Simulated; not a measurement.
The parent structure is Y in the hcp (Mg type) structure (space group P6_3/mmc, No. 194; relaxed with 0.1 eV smearing).

```
CELL_PARAMETERS angstrom
      3.65235     0.00000     0.00000
     -1.82617     3.16303     0.00000
      0.00000     0.00000     5.70294
ATOMIC_POSITIONS crystal
  Y  0.66667 0.33333 0.75000
  Y  0.33333 0.66667 0.25000
```

Cartesian axes are those of the cell as printed.

Method: PBE/PAW, no spin-orbit coupling.

One thing is altered: uniaxial strain ε_xx = −2.50 %, all other strain components held at zero; the atoms relax in the strained cell.

**Question.** Predict the stress tensor and what it implies for the stiffness.

**Answer.** Stress of the strained cell less that of the base (GPa, compression positive):
```
    2.0     0.0     0.0
    0.0     0.6     0.0
    0.0     0.0     0.6
```

Then −Δσ_ii/ε with ε = -0.0250 gives secant stiffness values (nonlinear terms included at this strain): C11 ≈ 78 GPa, C12 ≈ 26 GPa and C13 ≈ 23 GPa.

As a check, the harmonic strain energy −½ V₀ Δσ:ε is 5.0 meV/atom; the computed energy rise is 5.0 meV/atom.

No phonon test of stability was made. All final runs are without spin polarisation.
